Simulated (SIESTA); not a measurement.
## How far to go with the SCF threshold: BP (R3m, 2 atoms in the cell)

```xyz
2
Lattice="0.0000 2.2814 2.2814 2.2814 0.0000 2.2814 2.2814 2.2814 0.0000" Properties=species:S:1:pos:R:3 pbc="T T T"
B      0.0289     0.0289     0.0289
P      1.1407     1.1407     1.1407
```

Method of the run: GGA PBE, numerical atomic orbitals DZP, PseudoDojo PBE standard norm-conserving potentials (rewritten from UPF to PSML) (SIESTA).

Base settings: XC.functional = GGA; XC.authors = PBE; potentials = PseudoDojo PBE standard; PAO.BasisSize = DZP; PAO.EnergyShift = 0.005 Ry; MeshCutoff = 400 Ry; kgrid.MonkhorstPack = 4 4 4; OccupationFunction = FD; ElectronicTemperature = 580.23 K; MaxSCFIterations = 150.

In this ladder: SCF.DM.Tolerance = default; SCF.DM.Converge = false; SCF.H.Converge = false; SCF.FreeE.Converge = true.

The mesh stays at the base's, so the ladder's end is converged at best in this setting alone.

Only quantities that move along the ladder and can be compared are tabulated; the gap is left out on so coarse a mesh.

The starting cell has typed, rounded lattice constants, without a prior relaxation at this level. Its lattice was rescaled by up to half a per cent. One atom was moved a little off its site on purpose. Values carry the incompleteness of an atom-centred basis. In the base run, with a pressure of about 3 GPa the cell is away from its equilibrium volume at this level. In the base run, forces exceed 1 eV/Å.

```tsv
SCF.FreeE.Tolerance	free energy less the last step's (meV/atom)	pressure (GPa)
1.0E-01 eV	1.59	4.17
1.0E-02 eV	0.05	3.08
1.0E-03 eV	0.00	3.05
1.0E-04 eV	0.00	3.05
1.0E-05 eV	0.00	3.05
1.0E-06 eV	0.00	3.05
1.0E-07 eV	0.00	3.05
1.0E-08 eV	0.00	3.05
1.0E-10 eV	0.00	3.05
1.0E-12 eV	0.00	3.05
```

Coarsest SCF.FreeE.Tolerance that holds the free energy within 1 meV/atom of the last step, with all finer ones: 1.0E-02 eV; the step before is off by 1.6 meV/atom.

Coarsest SCF.FreeE.Tolerance that holds the pressure within 0.2 GPa of the last step, with all finer ones: 1.0E-02 eV; the step before is off by 1.1 GPa.
